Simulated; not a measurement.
Consider the energy of configuration A over configuration B. The value is E(A) − E(B).

Cell A: a layer of MoS2 (R3m), 28 atoms, hexagonal cell of 9.46 Å (77.5 Å²), symmetry P3m1 within 0.02 Å, 4.1 Å thick under 17 Å of vacuum, in-plane vectors held at the crystal's; planes from bottom to top: S9 | Mo9 | S9 | W, its two faces unlike (dipole correction applied); added, foreign or displaced atoms, above the top plane: W bound to 3 S at 2.18 Å; the host is a cell from a database of computed structures that this text hasn't matched to a measured one; spin state with PBE: run without spin, k-point mesh 4×4×1.
```yaml
crystal:
  lattice:
    - [9.45938, 0.00000, 0.00000]
    - [-4.72969, 8.19206, 0.00000]
    - [0.00000, 0.00000, 20.69583]
  atoms:
    - { symbol: S, position: [0.11417, 0.22375, 0.38225] }
    - { symbol: Mo, position: [0.00047, 0.99953, 0.45663] }
    - { symbol: S, position: [0.11244, 0.22289, 0.53166] }
    - { symbol: S, position: [0.11016, 0.55365, 0.37996] }
    - { symbol: Mo, position: [0.00047, 0.33428, 0.45663] }
    - { symbol: S, position: [0.11105, 0.55543, 0.53228] }
    - { symbol: S, position: [0.11016, 0.88984, 0.37996] }
    - { symbol: Mo, position: [0.00306, 0.66819, 0.45625] }
    - { symbol: S, position: [0.11105, 0.88895, 0.53228] }
    - { symbol: S, position: [0.44520, 0.22373, 0.38220] }
    - { symbol: Mo, position: [0.33181, 0.99694, 0.45625] }
    - { symbol: S, position: [0.42935, 0.19203, 0.54289] }
    - { symbol: S, position: [0.44520, 0.55480, 0.38220] }
    - { symbol: Mo, position: [0.34143, 0.33738, 0.45788] }
    - { symbol: S, position: [0.42935, 0.57065, 0.54289] }
    - { symbol: S, position: [0.44635, 0.88984, 0.37996] }
    - { symbol: Mo, position: [0.33181, 0.66819, 0.45625] }
    - { symbol: S, position: [0.44457, 0.88895, 0.53228] }
    - { symbol: S, position: [0.77625, 0.22375, 0.38225] }
    - { symbol: Mo, position: [0.66572, 0.99953, 0.45663] }
    - { symbol: S, position: [0.77711, 0.22289, 0.53166] }
    - { symbol: S, position: [0.77627, 0.55480, 0.38220] }
    - { symbol: Mo, position: [0.66262, 0.33738, 0.45788] }
    - { symbol: S, position: [0.80797, 0.57065, 0.54289] }
    - { symbol: S, position: [0.77625, 0.88583, 0.38225] }
    - { symbol: Mo, position: [0.66262, 0.65857, 0.45788] }
    - { symbol: S, position: [0.77711, 0.88756, 0.53166] }
    - { symbol: W, position: [0.55556, 0.44444, 0.57588] }
```

Cell B: a layer of MoS2 (R3m), 28 atoms, hexagonal cell of 9.46 Å (77.5 Å²), symmetry P3m1 within 0.02 Å, 4.2 Å thick under 16 Å of vacuum, in-plane vectors held at the crystal's; planes from bottom to top: S9 | Mo9 | S9 | W, its two faces unlike (dipole correction applied); added, foreign or displaced atoms, above the top plane: W bound to 3 S at 2.22 Å; the host is a cell from a database of computed structures that this text hasn't matched to a measured one; spin state with PBE: run without spin, k-point mesh 4×4×1.
```
CELL_PARAMETERS angstrom
      9.45938     0.00000     0.00000
     -4.72969     8.19206     0.00000
      0.00000     0.00000    20.69583
ATOMIC_POSITIONS crystal
  S  0.11588 0.22461 0.38301
  Mo 0.00062 0.99723 0.45567
  S  0.08230 0.20781 0.54352
  S  0.11016 0.55651 0.38018
  Mo 0.00062 0.33672 0.45567
  S  0.11147 0.55519 0.53263
  S  0.11016 0.88698 0.38018
  Mo 0.00000 0.66667 0.45715
  S  0.11147 0.88961 0.53263
  S  0.44206 0.22461 0.38301
  Mo 0.32995 0.99723 0.45567
  S  0.45885 0.20781 0.54352
  S  0.44206 0.55079 0.38301
  Mo 0.33333 0.33333 0.45907
  S  0.45885 0.58437 0.54352
  S  0.44466 0.88900 0.37994
  Mo 0.32995 0.66605 0.45567
  S  0.44353 0.88843 0.53123
  S  0.77767 0.22200 0.37994
  Mo 0.66667 0.00000 0.45590
  S  0.77823 0.22313 0.53123
  S  0.77969 0.55651 0.38018
  Mo 0.66943 0.33672 0.45567
  S  0.77705 0.55519 0.53263
  S  0.77767 0.88900 0.37994
  Mo 0.66943 0.66605 0.45567
  S  0.77823 0.88843 0.53123
  W  0.33333 0.33333 0.58427
```

Plane-wave PAW calculations with the program, its default PAW set, cutoff 420 eV, 500 eV for r2SCAN. The structures are at rest with PBE+D3(BJ), within the held lattices; other levels are single points on them. HSE06 runs on coarser k-point meshes, mended by the PBE difference between the two meshes. Neutral cells; Fermi-Dirac smearing of at most 0.05 eV in the solids, energies taken to zero width. The lattices are those relaxed with PBE+D3(BJ), so at other levels the solids can be strained, which adds to the spread. Larger cells are relaxed from a start prepared with the learned potential CHGNet till forces fall under 0.03 eV/Å, which some starts already meet. A dispersion term (D3(BJ), or D4 for r2SCAN) was computed beside these levels and is taken off wherever the name lacks it. No zero-point or thermal terms. No structure search was made; lower ones may exist. The runs are scalar-relativistic, without spin-orbit coupling. The d electrons get no Hubbard U. Both cells were run only without spin; magnetic states of the W adatom, which may lie lower and change the order, weren't tried. Values are for these cell sizes. Cell A has symmetry P3m1 within 0.02 Å and got no random move, so less symmetric positions, which may lie lower, weren't tried. Cell B has symmetry P3m1 within 0.02 Å and got no random move, so less symmetric positions, which may lie lower, weren't tried.

Predict the value from r2SCAN+D4.

-0.02 eV for A less B, too close to call.

How does the value move with the functional?


```csv
Method,value (eV),less r2SCAN+D4
PBE,-0.02,0.00
PBE+D3(BJ),-0.06,-0.04
r2SCAN,-0.01,0.01
HSE06,-0.10,-0.08
```

The levels shown span 0.09 eV, from HSE06 (-0.10) to r2SCAN (-0.01).
